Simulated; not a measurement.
zinc blende CdTe, (110) cell, strained to Sn -2.0% (held in plane at the lattice of Sn strained by -2 %) (the substrate's cell is 0.1 % off cubic on its mesh, so the two in-plane strains differ): strain -1.35 and -1.49 % in plane, +1.32 % along the normal after relaxing.

```yaml
crystal:
  lattice:
    - [4.61618, 0.00000, 0.00000]
    - [0.00000, 6.51897, 0.00000]
    - [0.00000, 0.00000, 4.74109]
  atoms:
    - { symbol: Cd, position: [0.00000, 0.99737, 0.00000] }
    - { symbol: Te, position: [0.50000, 0.25263, 0.00000] }
    - { symbol: Cd, position: [0.50000, 0.49737, 0.50000] }
    - { symbol: Te, position: [0.00000, 0.75263, 0.50000] }
```

Methods: PBE (plane waves to 420 eV, PAW); r2SCAN (plane waves to 500 eV, PAW); PBE with spin-orbit coupling (plane waves to 420 eV, PAW); HSE06 (plane waves to 420 eV, PAW); HSE06 with spin-orbit coupling (plane waves to 420 eV, PAW). Geometries and values that name no level are of the first. Values not marked SOC have no spin–orbit coupling. Its k-point mesh 7×5×7, Fermi–Dirac width 0.01 eV. HSE06 ran on meshes of its own (4×3×4); its edges and gaps are taken over the mesh and over extra points off it, mostly where PBE has its edges.

All levels ran on one geometry.

```csv
level,mesh,gap (eV),valence edge over the mean potential (eV),conduction edge (eV)
PBE,7×5×7,0.58,-0.03,0.55
r2SCAN,7×5×7,1.07,-0.28,0.79
HSE06,4×3×4,1.42,-0.51,0.92
PBE+SOC,7×5×7,0.32,0.23,0.56
HSE06+SOC,4×3×4,1.13,-0.21,0.92
```
